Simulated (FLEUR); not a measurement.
FLEUR run on BN (F-43m, 2 atoms in the cell): self-consistent single point.

Method of the run: PBEsol, all-electron FLAPW (FLEUR), scalar-relativistic valence.

```xyz
2
Lattice="0.0000 1.8075 1.8075 1.8075 0.0000 1.8075 1.8075 1.8075 0.0000" Properties=species:S:1:pos:R:3 pbc="T T T"
B      0.0000     0.0000     0.0000
N      0.9038     0.9038     0.9038
```

Reference input (self-consistent single point, DFT, PBE, all-electron FLAPW (FLEUR), scalar-relativistic valence): Kmax = 4 1/bohr; GmaxXC = 20 1/bohr; xcFunctional = pbe; jspins = 1; l_soc = F; mode = hist; fermiSmearingEnergy = 0.00036749 Htr; mesh (inpgen div1-3) = 11 11 11; inpgen gamma flag = false; Gmax = 20 1/bohr; numbands = 0; maxIterBroyd = 99. This run's input differs from it in these lines:

```diff
@@ -14,2 +14,3 @@
 &comp jspins=1 /
+&exco xctyp='PBEs' /
 &kpt div1=11 div2=11 div3=11 /
@@ -26,3 +27,3 @@
       <coreElectrons ctail="T" frcor="F" kcrel="0" coretail_lmax="0"/>
-      <xcFunctional name="pbe" relativisticCorrections="F"/>
+      <xcFunctional name="PBEs" relativisticCorrections="F"/>
       <magnetism jspins="1"/>
```

Output, abridged:

```
 Iteration:     1   Distance:      27.94618510 me/bohr^3
 Iteration:     2   Distance:      25.44891240 me/bohr^3
 Iteration:     3   Distance:      11.30141347 me/bohr^3
 Iteration:     4   Distance:       3.23909041 me/bohr^3
 Iteration:     5   Distance:       1.16676516 me/bohr^3
   [... 5 lines left out ...]
 Iteration:    11   Distance:       0.00039930 me/bohr^3
 Iteration:    12   Distance:       0.00004079 me/bohr^3
 Iteration:    13   Distance:       0.00001551 me/bohr^3
 Iteration:    14   Distance:       0.00000142 me/bohr^3
 Run finished successfully
 Stop message:
   Structural relaxation: Done

[file out, last iteration]
             iter=     15
[...]
          total density-effective poten   -1.1696527449E+02
          total charge density-energy d   -1.0701904759E+01
 Updated energy parameters for spin:           1
[...]
 fermi energy and band-weighting factors:

[...]
FERMIE:
          first approx. to ef    (T=0)  :   0.380290 htr   (energy of the highest occ. eigenvalue)
          number of occ. states  (T=0)  :        364
          first approx. to seigv (T=0)  :   0.681322 htr
          sum of weights of occ. states :   4.000000
          sum of semicore charge        :   0.000000 e
FERHIS:  Fermi-Energy by histogram:
          bandgap                     :   0.155750 htr
   [... lines left out ...]
          charge neutrality (T=0)     :   0.000000    (zero if the highest occ. eigenvalue is "entirely" occupied)
 Direct bandgap for spin            1 :   0.32054133785619104       Htr
 ---->    free energy=                       -79.3687824747 htr
   [... lines left out ...]
      extrapolation for T->0
 ---->    total electron energy=             -79.3687824747 htr
 ***** TOTAL FORCES ON ATOMS *****
 TOTAL FORCE FOR ATOM TYPE=  1  X=  0.000   Y=  0.000   Z=  0.000
                       FX_TOT= 0.000000 FY_TOT= 0.000000 FZ_TOT= 0.000000
 TOTAL FORCE FOR ATOM TYPE=  2  X=  1.708   Y=  1.708   Z=  1.708
                       FX_TOT= 0.000000 FY_TOT= 0.000000 FZ_TOT= 0.000000
 Structural relaxation: Done
```

The run converged in 14 iterations. FLEUR gives forces in its relaxation mode, with a further iteration, so its stop message speaks of a relaxation. Against the reference run the gap on the mesh goes from 4.419 to 4.238 eV.

The starting cell has typed, rounded lattice constants, without a prior relaxation at this level. Values depend on the basis (sphere radii, cutoffs, local orbitals), which need not be converged.
